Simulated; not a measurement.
An input (LDA, no spin-orbit coupling):

Input:
```yaml
crystal:
  lattice:
    - [3.049460223, 0, 0]
    - [-1.5247301115, 2.7225876505, 0]
    - [0, 0, 5.0928395014]
  atoms:
    - { symbol: Zr, position: [0.6666666667, 0.3333333333, 0.75] }
    - { symbol: Zr, position: [0.3333333333, 0.6666666667, 0.25] }
basis: { ecutwfc: 420, ecutrho_ratio: 4, xc_grid: 2, fft_grid_basis: typed }
kpoints: { mp_grid: { grid: [21, 21, 12] } }
hamiltonian:
  xc: lda
  dispersion: none
  pseudopotentials: { kind: paw }
scf: { occupations: { method: fermi_dirac, width: 0.1 }, convergence: { dr2_threshold: 0.0000000002 } }
relax: { f_tol: 0.005, max_steps: 50 }
output: { forces: true, stress: true }
checkpoint: { write: state.ck, write_every: 1000 }
```

### Question
Which symmetry and how many k-points will the program report, and about how many plane waves at Γ?

### Answer
Space group Cmcm (ITA 63) with 8 operations, k-points 847 of 5292, and 821 plane waves at Γ.

### Question
And the final pressure?

### Answer
2.82 GPa (compression positive).

The cells carry an imposed strain or load. No phonon test of stability was made. All final runs are without spin polarisation. The cell was made from Zr in the hcp (Mg type) structure (space group P6_3/mmc, No. 194) by this change: uniaxial strain ε_xx = −3.00 %.
